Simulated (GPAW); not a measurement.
A relaxation of the atoms of NiSi2 (fluorite type, Fm-3m, lowered to I4mm by the displaced atom at the start; 3 atoms in the cell) with GPAW.

Method: PBE, GPAW PAW datasets PBE (gpaw-data 1.0.1) (plane waves; GPAW).

The change in words: one atom moved by 0.15 angstrom; convergence.density: default → 1e-05 e/electron; task: single point → relaxation of the atoms in a fixed cell, with optimizer BFGS and fmax 0.1 eV/Å. Reference geometry:
```
NiSi2
1.0
    0.00000     2.69688     2.69688
    2.69688     0.00000     2.69688
    2.69688     2.69688     0.00000
Si Ni
2 1
Direct
  0.25000   0.25000   0.25000
  0.75000   0.75000   0.75000
  0.00000   0.00000   0.00000
```

Reference input (self-consistent single point, DFT PBE, plane waves, GPAW PAW datasets PBE (gpaw-data 1.0.1)): mode = pw; ecut = 800 eV; xc = PBE; kpts = 5 5 5; mesh shift (steps) = 0 0 0; occupations.name = methfessel-paxton; occupations.width = 0.1 eV; occupations.order = 0; nbands = -9; symmetry.symmorphic = false; symmetry.tolerance = 0.0005; maxiter = 150. This run's input differs from it in these lines:

```diff
@@ -1,2 +1,3 @@
 from ase import Atoms
+from ase.optimize import BFGS
 from ase.units import GPa
@@ -10,3 +11,3 @@
                          [4.045327, 4.045327, 4.045327],
-                         [0.000000, 0.000000, 0.000000]],
+                         [-0.000000, -0.000000, 0.150001]],
               pbc=True)
@@ -18,2 +19,3 @@
             nbands=-9,
+            convergence={'density': 1e-05},
             symmetry={'symmorphic': False, 'tolerance': 0.0005},
@@ -23,2 +25,8 @@
 atoms.calc = calc
+
+opt = BFGS(atoms, logfile='-')
+converged = opt.run(fmax=0.1, steps=40)
+print('Relaxation converged:', converged)
+print('Cell:', atoms.cell.cellpar().round(4))
+print(atoms.get_scaled_positions().round(5))
```

Output, abridged:

```
     iter     time        total  log10-change:
                         energy   eigst   dens
iter:   1 --:--:--   -19.457548
iter:   2 --:--:--   -19.250579   -0.41  -1.16
iter:   3 --:--:--   -19.058157   -1.05  -1.18
iter:   4 --:--:--   -18.935357   -1.98  -1.27
iter:   5 --:--:--   -18.934796   -2.72  -1.71
iter:   6 --:--:--   -18.992956   -2.59  -2.05
iter:   7 --:--:--   -18.941495   -2.84  -2.05
iter:   8 --:--:--   -18.941332   -4.48  -2.88
iter:   9 --:--:--   -18.941220c  -4.91  -2.90
iter:  10 --:--:--   -18.941226c  -6.40  -3.63
iter:  11 --:--:--   -18.941227c  -7.45c -3.75
iter:  12 --:--:--   -18.941222c  -6.83  -3.79
iter:  13 --:--:--   -18.941224c  -7.95c -4.01
iter:  14 --:--:--   -18.941226c  -7.27  -4.08
iter:  15 --:--:--   -18.941226c  -7.75c -4.31
iter:  16 --:--:--   -18.941227c  -8.68c -4.36
iter:  17 --:--:--   -18.941228c  -7.77c -4.40
iter:  18 --:--:--   -18.941228c  -9.08c -4.56
iter:  19 --:--:--   -18.941230c  -8.39c -4.58
iter:  20 --:--:--   -18.941230c  -9.24c -4.96
iter:  21 --:--:--   -18.941230c  -9.43c -5.17c
Converged after 21 iterations.

Dipole moment: (-0.000004, -0.000004, -1.842947) |e|*Ang

Energy contributions relative to reference atoms: (reference = -57140.686948)

Kinetic:        +17.965959
Potential:      -12.256170
External:        +0.000000
XC:             -24.680743
Entropy (-ST):   -0.007330
Local:           +0.033389
SIC:             +0.000000
--------------------------
Free energy:    -18.944894
Extrapolated:   -18.941230

Showing only first 2 kpts
 Kpt  Band  Eigenvalues  Occupancy
  0    10     11.33781    0.00000
  0    11     11.33781    0.00000
  0    12     11.65128    0.00000
  0    13     12.06657    0.00000

  1    10      8.56904    2.00000
  1    11      9.11129    2.00000
  1    12      9.43639    2.00000
  1    13     12.02098    0.00000

Fermi level: 9.88026

No gap
   [... lines left out ...]
Atomic positions and initial magnetic moments
Free energy:    -18.998179
Fermi level: 9.89702
No gap
Atomic positions and initial magnetic moments
Free energy:    -19.071120
Fermi level: 9.91856
No gap
   [... lines left out ...]

BFGS:    2 --:--:--      -19.071120        0.008032
Relaxation converged: True
Cell: [ 3.814  3.814  3.814 60.    60.    60.   ]
[[0.25931 0.25931 0.24069]
 [0.75931 0.75931 0.74069]
 [0.0092  0.0092  0.9908 ]]
Energy (eV): -19.06782
Stress tensor:
    -0.039821     0.000000     0.000000
     0.000000    -0.039821     0.000000
     0.000000     0.000000    -0.039821
Stress (GPa, Voigt): [-6.38   -6.38   -6.3801  0.      0.      0.    ]
```

The run converged. GPAW prints stress with tension positive. 

Summary of the result:
```
Quantity                                                      Result
-------------------------------------------------------  -----------
Free energy E − TS (from the program's reference atoms)  -19.0711 eV
Fermi level (on the code's own zero)                         9.92 eV
Pressure                                                    6.38 GPa
Largest force (vector length)                             0.008 eV/Å
Relaxation steps                                                   2
```

The starting cell has typed, rounded lattice constants, without a prior relaxation at this level. Its lattice was rescaled by up to half a per cent. For this run, on top of that: one atom moved by 0.15 angstrom. Spin polarisation is off. The relaxation keeps the symmetry of its start, so its end need not be a minimum.

Cost on one core of a shared machine: roughly 60 s.
